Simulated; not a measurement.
An input (PBE (plane waves to 420 eV, PAW, no spin-orbit coupling)):

Input:
```yaml
crystal:
  lattice:
    - [3.0430216427, 0, 0]
    - [1.5215108213, 2.6353340468, 0]
    - [0, 0, 15.3141386567]
  atoms:
    - { symbol: Si, position: [0, 0, 0.9998236023] }
    - { symbol: Si, position: [0, 0, 0.4998236023] }
    - { symbol: Si, position: [0.6666666667, 0.6666666667, 0.8330934055] }
    - { symbol: Si, position: [0.3333333333, 0.3333333333, 0.3330934055] }
    - { symbol: Si, position: [0.6666666667, 0.6666666667, 0.1666018905] }
    - { symbol: Si, position: [0.3333333333, 0.3333333333, 0.6666018905] }
    - { symbol: C, position: [0, 0, 0.8744700036] }
    - { symbol: C, position: [0, 0, 0.3744700036] }
    - { symbol: C, position: [0.6666666667, 0.6666666667, 0.7080983481] }
    - { symbol: C, position: [0.3333333333, 0.3333333333, 0.2080983481] }
    - { symbol: C, position: [0.6666666667, 0.6666666667, 0.04161275] }
    - { symbol: C, position: [0.3333333333, 0.3333333333, 0.54161275] }
basis: { ecutwfc: 420, ecutrho_ratio: 4, xc_grid: 2, fft_grid_basis: typed }
kpoints: { mp_grid: { grid: [10, 10, 2] } }
hamiltonian:
  xc: pbe
  dispersion: none
  pseudopotentials: { kind: paw }
scf: { occupations: { method: fermi_dirac, width: 0.05 } }
relax: { f_tol: 0.005, max_steps: 50, cell: { stress_tol: 0.01, fix: [a, b, gamma] } }
output: { forces: true, stress: true }
checkpoint: { write: state.ck, write_every: 1000 }
```

Task: Which set-up lines will the program print for symmetry, k-points, plane waves at Γ and bands?

Result: Space group P63mc (ITA 186) with 12 operations, k-points 28 of 200, 2355 plane waves at Γ, 36 bands.

Task: And the final pressure?

Result: 6.96 GPa (compression positive).

Each relaxation kept the symmetry of its starting cell; stability was not tested.
